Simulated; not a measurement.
## Cohesive energy of AlB2-type TiB₂ at several levels of theory

No measured value is used here.

```tsv
level (code)	value (eV/atom)	cell (Å³/atom)
LDA	8.07	8.17
PBE	6.99	8.56
r²SCAN	6.80	8.51
HSE06	6.70	8.39
```

The values hang on the state of the free Ti atom. Under PBE and r²SCAN it ends with four unpaired electrons, whereas the real atom's ground state is a triplet (3d²4s²) with two. The PBE atom was started with two and the others with four, and the electronic state of the free atom under HSE06 is in doubt. Each level is taken at its own relaxed cell. Cutoffs and k meshes differ between the levels. The program's density-functional and Hartree–Fock values are scalar-relativistic unless marked +SOC, with PAW data made under PBE.

The program is a code for electronic structure.
